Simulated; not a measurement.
Input for MoSe2 on TaS2 (TaS2 trigonal-prismatic (1H); MoSe2 trigonal-prismatic (1H); facing atoms over hollows or bridges; layers strained to one cell):

Input:
```yaml
crystal:
  lattice:
    - [3.312845035, 0.0, 0.0]
    - [-1.656422518, 2.869007959, 0.0]
    - [0.0, 0.0, 27.58]
  atoms:
    - { symbol: S, position: [0.6666667, 0.3333333, 0.3263234] }
    - { symbol: Ta, position: [0.3333333, 0.6666667, 0.3832487] }
    - { symbol: S, position: [0.6666667, 0.3333333, 0.440174] }
    - { symbol: Se, position: [0.3333333, 0.6666667, 0.5525743] }
    - { symbol: Mo, position: [0.0, 0.0, 0.6131255] }
    - { symbol: Se, position: [0.3333333, 0.6666667, 0.6736766] }
  symmetry: { detect: true }
basis:
  ecutwfc: 420
  ecutrho_ratio: 4
  xc_grid: 2
kpoints:
  mp_grid: { grid: [15, 15, 1] }
hamiltonian:
  xc: pbe
  dispersion: d3bj
  pseudopotentials: { kind: paw }
scf:
  n_extra_bands: 18
  occupations: { method: fermi_dirac, width: 0.05 }
output:
  forces: true
  eigenstates:
    kpoints:
      - [0.0, 0.0, 0]
      - [0.333333, 0.333333, 0]
      - [-0.5, 0.0, 0]
      - [0.166667, 0.166667, 0]
    e_range: [-3, 3.5]
    localisation: true
efield:
  axis: 3
  dipole_correction: true
relax:
  f_tol: 0.012
  max_steps: 80
```

The numbers are results of PBE+D3(BJ) (plane waves to 420 eV, PAW), not measurements. Spin–orbit coupling is left out; the runs are not spin-polarised. Its k-point mesh 15×15×1, Fermi–Dirac width 0.05 eV. A dipole correction is on.

### Question
What does the end of the output print (band table and long remarks left out, numbers rounded to eight decimals)?

### Answer
```
SCF converged after 3 iterations
Free energy (F): -27638.001248 eV
Harris-Foulkes:  -27638.001248 eV  (|F-HF|=2.03e-8)
Internal energy: -27637.977920 eV  (E = F + TS)
E sigma→0 (E₀):  -27637.989584 eV
Entropy (-TS):   -0.023328 eV (-3.888 meV/atom)
Fermi energy:    1.828121 eV
Dipole field:    D = 0.022991 V/Å  (p = 0.033306 e·Å, saw-weighted, corrected)
Work function:   Φ+ = 5.3196 eV   Φ− = 5.9537 eV
Levels:          The Fermi level and band energies are counted from a zero that moves with the ramp; work functions are not
--- Per-component energies (eV) ---
  E_band       = -1668.467202
  E_kinetic    = 1259.750479
  E_local      = -86555.827298  (includes V_loc(G=0)·N_el)
  E_nonlocal   = -976.658780
  E_hartree    = 42620.815298
  E_xc         = -806.055429
  E_vxc        = -806.271674  (∫ρ·V_xc dr)
  E_paw        = -16621.490655  (= ΣΔE_a)
  E_vpaw       = 170.291592  (= ΣTr[D̂ρ^β])
  E_aug_tail   = -0.000980  (compensation charges beyond the density's cutoff)
  E_efield     = 0.000383  (sawtooth field / dipole correction)
  E_vefield    = -1.400270  (∫n·V_field dr)
  E_ewald      = 33443.751583
  E_disp       = -2.262520  (pairwise vdW)
  E_smearing   = -0.023328  (= −TS)
  E_closure    = 0.000000  (closes the sum)
  Σ components = -27638.001248   (vs F -27638.001248, Δ=0.00e0)
--- Forces (eV/Å), atoms counted from 1 ---
  atom   1  S      0.00000000     0.00000000     0.00157968
  atom   2  Ta     0.00000000    0.00000000     0.00069691
  atom   3  S     0.00000000    0.00000000    -0.00350617
  atom   4  Se     0.00000000    0.00000000     0.00149367
  atom   5  Mo    0.00000000     0.00000000     0.00364006
  atom   6  Se     0.00000000    0.00000000    -0.00387728
  max |Σ_I F_I| component: 2.69e-5 eV/Å
--- Relaxed structure (6 steps of the walk, 5 accepted, 0 SCFs on fresh bases) ---
  F+E_penalty+E_count = -27638.00124797 eV   max|allowed force component| = 3.882e-3 eV/Å
  atoms:
    - { symbol: S, position: [0.66666667, 0.33333333, 0.33009227] }
    - { symbol: Ta, position: [0.33333333, 0.66666667, 0.38692331] }
    - { symbol: S, position: [0.66666667, 0.33333333, 0.44359010] }
    - { symbol: Se, position: [0.33333333, 0.66666667, 0.54925464] }
    - { symbol: Mo, position: [0.0, 0.0, 0.60943713] }
    - { symbol: Se, position: [0.33333333, 0.66666667, 0.66982505] }
```

Cost: very roughly 2.1 core-minutes.
